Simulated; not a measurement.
Surface: beta-cristobalite SiO2(100) with geminal silanols, 2x2 cell, lowest Si atoms H-capped and held; cell 10.3 x 10.3 Å; in-plane lattice constant set by hand; about 5 Å thick over its heavy atoms, 20 atoms held. The numbers are results of PBE-D3(BJ) (plane waves to 420 eV, PAW), not measurements. Sampling: 1x1x1 k points. Some slab states, those with an expected open shell, are spin-polarised and the others are not. Results hold for this slab, coverage and mesh. Energies are static: no zero-point or thermal part. Relaxed states are local minima reached from one prepared geometry each.

One H a cell is brought to beta-cristobalite SiO2(100) with geminal silanols. Relaxed result near the molecule:

```csv
atom,x (Å),y (Å),z (Å)
O(36),1.482,-0.009,6.594
O(38),-1.071,0.707,6.803
O(40),1.502,5.152,6.579
H(41),1.410,4.391,7.180
H(a0),0.991,2.647,8.033
```

Question: What is the adsorption energy against the free H and the slab before, and how much of it is dispersion?

Answer: -0.07 eV (negative: bound); the D3 term gives -0.06 eV of it, the free H being spin-polarised. Its closest contact to the surface is H(a0) to H(41) at 1.99 Å.

The cristobalite slab is an idealised model of a hydroxylated silica surface, not a relaxed bulk phase.
